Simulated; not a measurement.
Step 10 of a relaxation of a melt-quenched model of amorphous In9Ga9Zn9O36H2. It is a model cell: composition and starting density were chosen by hand, and all elements were melted together.

```
Ga9In9Zn9H2O36
1.0
    9.31530     0.10235     0.08536
    0.10235     9.06714     0.01957
    0.08536     0.01957     9.76962
In Ga Zn O H
9 9 9 36 2
Direct
  0.71701   0.60241   0.10540
  0.55919   0.51037   0.78522
  0.26069   0.05328   0.11970
  0.01853   0.74876   0.16488
  0.65876   0.17010   0.77820
  0.98720   0.56136   0.44008
  0.17729   0.66024   0.83049
  0.81970   0.81721   0.84534
  0.56331   0.48456   0.42652
  0.10104   0.16403   0.45723
  0.93827   0.35291   0.09858
  0.47072   0.10930   0.44317
  0.56743   0.25917   0.10680
  0.90036   0.88844   0.49960
  0.35686   0.67776   0.16282
  0.57444   0.83921   0.59005
  0.34535   0.04999   0.72197
  0.24300   0.39051   0.61658
  0.79429   0.22132   0.35984
  0.53396   0.89280   0.96625
  0.26971   0.36834   0.29068
  0.06585   0.11696   0.84406
  0.86597   0.04610   0.06551
  0.29705   0.34873   0.94179
  0.93221   0.44578   0.79400
  0.24444   0.84886   0.43489
  0.65604   0.91252   0.23329
  0.77015   0.84148   0.63888
  0.92761   0.18366   0.20325
  0.48105   0.19362   0.62236
  0.73217   0.37698   0.07957
  0.38618   0.92359   0.55864
  0.52539   0.31127   0.91138
  0.20789   0.70179   0.29540
  0.93737   0.53540   0.18746
  0.26557   0.07742   0.35587
  0.07688   0.80968   0.55364
  0.63376   0.06375   0.07922
  0.17975   0.18818   0.63740
  0.35422   0.27483   0.13485
  0.08601   0.35292   0.38161
  0.53110   0.60029   0.23687
  0.07044   0.50536   0.64168
  0.62803   0.68539   0.91364
  0.85812   0.05335   0.85554
  0.32559   0.47967   0.76998
  0.26330   0.58664   0.02222
  0.41384   0.87186   0.12668
  0.79670   0.82321   0.09454
  0.35003   0.43260   0.46010
  0.95860   0.64426   0.89090
  0.61729   0.95633   0.41850
  0.88035   0.75301   0.35809
  0.58058   0.25195   0.32527
  0.53618   0.96019   0.78012
  0.91751   0.09154   0.47946
  0.07407   0.94488   0.07041
  0.75003   0.37970   0.72172
  0.18479   0.88571   0.76794
  0.04047   0.32578   0.93342
  0.27374   0.12551   0.89769
  0.78734   0.42557   0.46451
  0.55136   0.63382   0.59557
  0.77889   0.40385   0.56959
  0.13788   0.86373   0.67469
```

Calculation: PBE, scalar-relativistic without spin-orbit coupling (plane waves to 420 eV, PAW). Sampling: the zone centre alone; Fermi-Dirac width 0.02 eV; no spin polarisation.

Q: List the forces that the calculation returns.

A: 
```csv
atom,Fx,Fy,Fz
In1,0.00,0.00,0.08
In2,-0.03,0.00,0.00
In3,0.04,-0.02,-0.03
In4,0.12,-0.07,0.12
In5,-0.10,0.01,0.01
In6,0.06,-0.15,0.10
In7,0.12,0.09,-0.01
In8,0.08,0.00,-0.05
In9,-0.05,0.10,-0.05
Ga10,0.03,-0.06,0.13
Ga11,-0.04,0.07,0.10
Ga12,0.02,-0.06,0.09
Ga13,-0.04,-0.06,-0.05
Ga14,0.21,-0.06,0.13
Ga15,-0.05,-0.07,0.08
Ga16,-0.07,-0.03,0.01
Ga17,-0.14,-0.17,-0.04
Ga18,-0.03,-0.03,0.06
Zn19,0.02,-0.03,0.03
Zn20,-0.04,0.05,-0.02
Zn21,0.03,0.07,0.02
Zn22,0.10,-0.09,-0.08
Zn23,-0.05,-0.02,0.04
Zn24,0.03,0.01,0.00
Zn25,0.04,0.04,-0.06
Zn26,-0.19,-0.14,0.19
Zn27,-0.20,0.11,-0.10
O28,0.01,0.00,0.01
O29,-0.02,-0.01,-0.01
O30,0.07,0.06,-0.04
O31,0.04,-0.02,-0.03
O32,-0.03,0.09,-0.01
O33,0.02,-0.01,-0.04
O34,-0.09,0.01,-0.09
O35,0.00,-0.01,0.00
O36,0.04,0.06,-0.06
O37,-0.05,0.13,-0.50
O38,0.05,0.00,0.03
O39,-0.02,0.02,-0.02
O40,-0.02,0.02,-0.01
O41,-0.03,0.01,-0.04
O42,0.03,0.00,-0.02
O43,-0.06,0.03,0.01
O44,0.00,0.01,0.00
O45,0.01,0.04,-0.04
O46,-0.01,0.05,-0.02
O47,-0.01,0.00,0.04
O48,0.05,0.04,0.01
O49,0.00,-0.01,0.05
O50,-0.03,-0.04,-0.06
O51,0.03,-0.04,-0.04
O52,0.08,-0.07,-0.04
O53,0.04,0.05,-0.11
O54,-0.01,0.04,0.01
O55,0.03,-0.01,0.02
O56,-0.03,0.02,-0.03
O57,-0.05,0.04,-0.01
O58,0.04,0.01,-0.01
O59,0.30,0.16,0.66
O60,0.01,-0.01,0.03
O61,0.00,0.05,0.04
O62,-0.04,-0.03,0.01
O63,0.00,-0.01,0.00
H64,-0.05,-0.06,-0.06
H65,-0.16,-0.07,-0.33
```
(forces in eV/Å)
